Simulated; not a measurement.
A periodic cell of BaF2 (fluorite) whose third vector is tilted, so that it holds one planar fault; atoms relaxed along the normal.

```xyz
18
Lattice="4.4171 0.0000 0.0000 -2.2086 3.8253 0.0000 3.3128 0.0000 21.6394" Properties=species:S:1:pos:R:3 pbc="T T T"
Ba     0.0000     0.0000    20.9277
F      0.0000     0.0000     2.3811
F      0.0000     0.0000     7.7453
Ba     0.0000     2.5502     3.3092
F      0.0000     2.5502     6.0308
F      0.0000     2.5502     0.7635
Ba     2.2086     1.2751     6.8280
F      2.2086     1.2751     9.5465
F      2.2086     1.2751     4.2279
Ba     0.0000     0.0000    10.3452
F      0.0000     0.0000    13.0626
F      0.0000     0.0000    18.3043
Ba     0.0000     2.5502    13.8599
F      0.0000     2.5502    16.5798
F      0.0000     2.5502    11.2607
Ba     2.2086     1.2751    17.3761
F      2.2086     1.2751    20.0845
F      2.2086     1.2751    14.7759
```

k-points: Γ-centred 7×7×2 mesh; occupations: Fermi-Dirac, 0.050 eV; spin polarisation not allowed. No spin-orbit coupling.

Problem. By how much is the crystal slipped, and what fault energy does the program with PBE give against the unslipped cell?

Solution. On the {111} plane the upper crystal moved by 9/12 of 1/2<110>, a shift of (3.31, 0.00) Å; the fault energy is 997 mJ/m² at the held height of the stack.
